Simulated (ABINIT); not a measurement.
```
CELL_PARAMETERS angstrom
      4.48175     0.00000     0.00000
     -2.24087     3.88131     0.00000
      0.00000     0.00000    25.50380
ATOMIC_POSITIONS crystal
  Bi 0.66667 0.33333 0.31368
  Bi 0.00000 0.00000 0.37630
  Bi 0.33333 0.66667 0.46869
  Bi 0.66667 0.33333 0.53131
  Bi 0.00000 0.00000 0.62370
  Bi 0.33333 0.66667 0.68632
```

Level of theory: PBE, norm-conserving pseudopotentials (PseudoDojo nc-sr-05 PBE standard) (plane waves; ABINIT).

The set-up and first iterations of an ABINIT log for a (001) slab of Bi (cut from a parent of space group no. 166; 6 atoms in the cell):

```
 Symmetries : space group P-3 m 1 (#164); Bravais hP (primitive hexag.)

 -outvars: echo values of preprocessed input variables --------
            acell      1.0000000000E+00  1.0000000000E+00  1.0000000000E+00 Bohr
           diemac      2.00000000E+01
             ecut      3.30000000E+01 Hartree
              ixc          11
         kptrlatt        5    0    0      0    5    0      0    0    1
          kptrlen      4.23464038E+01
            natom           6
            nband          57
            ngfft          45      45     250
             nkpt           5
            nstep          60
             nsym          12
           ntypat           1
           occopt           3
            rprim      8.4692807645E+00 -1.6370000000E-07  0.0000000000E+00
                      -4.2346402405E+00  7.3346123757E+00  0.0000000000E+00
                       0.0000000000E+00  0.0000000000E+00  4.8195197137E+01
          spgroup         164
   [... lines left out ...]
                       6.6666666667E-01  3.3333333333E-01  5.3131300000E-01
                       3.7007434154E-17  1.2952601954E-16  6.2369900000E-01
                       3.3333333333E-01  6.6666666667E-01  6.8632100000E-01
            znucl       83.00000

== DATASET  1 ==================================================================

 Exchange-correlation functional for the present dataset will be:
  GGA: Perdew-Burke-Ernzerhof functional - ixc=11
 Citation for XC functional:
  J.P.Perdew, K.Burke, M.Ernzerhof, PRL 77, 3865 (1996)

 Real(R)+Recip(G) space primitive vectors, cartesian coordinates (Bohr,Bohr^-1):
 R(1)=  8.4692808 -0.0000002  0.0000000  G(1)=  0.1180738  0.0681699  0.0000000
 R(2)= -4.2346402  7.3346124  0.0000000  G(2)=  0.0000000  0.1363399  0.0000000
 R(3)=  0.0000000  0.0000000 48.1951971  G(3)=  0.0000000  0.0000000  0.0207490
 Unit cell volume ucvol=  2.9938322E+03 bohr^3
 Angles (23,13,12)=  9.00000000E+01  9.00000000E+01  1.20000000E+02 degrees

 getcut: wavevector=  0.0000  0.0000  0.0000  ngfft=  45  45 250
         ecut(hartree)=     33.000   => boxcut(ratio)=   2.00592

12 -101130 3 -1 1484                          pspcod,pspxc,lmax,lloc,mmax
     nproj     3     2     2     1

   2.33521748E+04                                ecore*ucvol(ha*bohr**3)

_setup2: Arith. and geom. avg. npw (full set) are   27101.480   27101.439
--- !BeginCycle
solver: {iscf: 7, nstep: 60, nline: 4, wfoptalg: 0, }
tolerances: {toldfe: 1.00E-09, }
...

     iter   Etot(hartree)      deltaE(h)  residm     vres2
 ETOT  1  -486.85258939986    -4.869E+02 5.490E-01 4.475E+04
 ETOT  2  -490.64694220069    -3.794E+00 7.804E-03 2.256E+04
 ETOT  3  -490.77369188883    -1.267E-01 2.275E-03 3.859E+03
 ETOT  4  -490.77977601340    -6.084E-03 1.300E-03 2.765E+03
 ETOT  5  -490.78193459911    -2.159E-03 5.808E-04 2.307E+03
```

Question: How does the run end?

Answer: The run ended unconverged after 60 iterations. It gives no final result for the task that was set. The log goes on:

```
   [... 51 lines left out ...]
 ETOT 57  -490.79088742035     1.717E-06 1.123E-08 3.044E+00
 ETOT 58  -490.79088665179     7.686E-07 4.652E-08 3.007E+00
 ETOT 59  -490.79088008001     6.572E-06 3.776E-08 3.690E+00
 ETOT 60  -490.79088943333    -9.353E-06 8.820E-08 1.084E+00

 Cartesian components of stress tensor (hartree/bohr^3)
  sigma(1 1)= -3.12113366E-05  sigma(3 2)=  0.00000000E+00
  sigma(2 2)= -3.12113366E-05  sigma(3 1)=  0.00000000E+00
  sigma(3 3)= -3.40757573E-05  sigma(2 1)=  6.44269867E-15
 scprqt:  WARNING -
  nstep=   60 was not enough SCF cycles to converge;
  maximum energy difference=  9.353E-06 exceeds toldfe=  1.000E-09

 ----iterations are completed or convergence reached----

 reduced coordinates (array xred) for    6 atoms
       0.666666666667      0.333333333333      0.313679000000
       0.000000000000      0.000000000000      0.376300999999
       0.333333333333      0.666666666667      0.468687000000
       0.666666666667      0.333333333333      0.531313000000
       0.000000000000      0.000000000000      0.623699000001
       0.333333333333      0.666666666667      0.686321000000
 cartesian forces (eV/Angstrom) at end:
    1     -0.00000000000000     0.00000000000000    -0.32360234034821
    2      0.00000000000000    -0.00000000000000     0.07946729738420
    3      0.00000000000000    -0.00000000000000    -0.11881898749951
    4     -0.00000000000000     0.00000000000000     0.11881898749951
   [... lines left out ...]
 Fermi (or HOMO) energy (hartree) =   0.00296   Average Vxc (hartree)=  -0.19075
   [... lines left out ...]
internal            : -4.90789596423470E+02
'-kT*entropy'       : -1.29300985983719E-03
total_energy        : -4.90790889433329E+02
total_energy_eV     : -1.33550992873611E+04
band_energy         : -5.54585265912119E+01
...

-Cartesian components of stress tensor (GPa)         [Pressure=  9.4636E-01 GPa]
- sigma(1 1)= -9.18269070E-01  sigma(3 2)=  0.00000000E+00
- sigma(2 2)= -9.18269070E-01  sigma(3 1)=  0.00000000E+00
- sigma(3 3)= -1.00254322E+00  sigma(2 1)=  1.89550707E-10

 Calculation completed.
```

The starting cell has typed, rounded lattice constants, without a prior relaxation at this level. The slab is cut from that crystal, and its faces are unrelaxed. Its lattice was rescaled in the plane by a random factor within 2.5 % of one.

The run was DFT, PBE, plane waves, norm-conserving pseudopotentials (PseudoDojo nc-sr-05 PBE standard). Main settings of its input:

pseudos: [Bi.upf]
ecut: 33 Ha
ixc: 11
occopt: 3
tsmear: 0.1 eV
ngkpt: 5 5 1
nshiftk: 1
shiftk: 0 0 0
potentials: PseudoDojo nc-sr-05 PBE standard
nband: 57
kptopt: 1
nstep: 60
